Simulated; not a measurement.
**InN with two functionals**

The reference is InN in the wurtzite structure (space group P6_3mc, No. 186; a = 3.5809 Å, c = 5.7882 Å).

(Cell as relaxed with PBE.)

Levels (PAW, earlier PAW set): PBE (420 eV, no spin-orbit coupling); PBEsol (420 eV, without spin-orbit coupling).

Each level relaxes its own structure.

```json
[
 {"quantity": "volume per atom", "PBE": "16.07 Å³", "PBEsol": "15.48 Å³"},
 {"quantity": "lattice parameter a", "PBE": "3.581 Å", "PBEsol": "3.537 Å"},
 {"quantity": "lattice parameter c", "PBE": "5.788 Å", "PBEsol": "5.714 Å"},
 {"quantity": "band gap", "PBE": "zero", "PBEsol": "zero"}
]
```

PBE's volume per atom lies 0.59 Å³ above PBEsol's (3.8 %); PBE's lattice parameter a lies 0.044 Å above PBEsol's (1.2 %); PBE's lattice parameter c lies 0.074 Å above PBEsol's (1.3 %); the two agree on the band gap. Neither level is exact; PBEsol is the comparison here, not a measurement.

No phonon test of stability was made. All final runs are without spin polarisation. Real wurtzite InN is a narrow-gap semiconductor: the zero gap is a failure of both semilocal functionals, and their agreement doesn't confirm it.
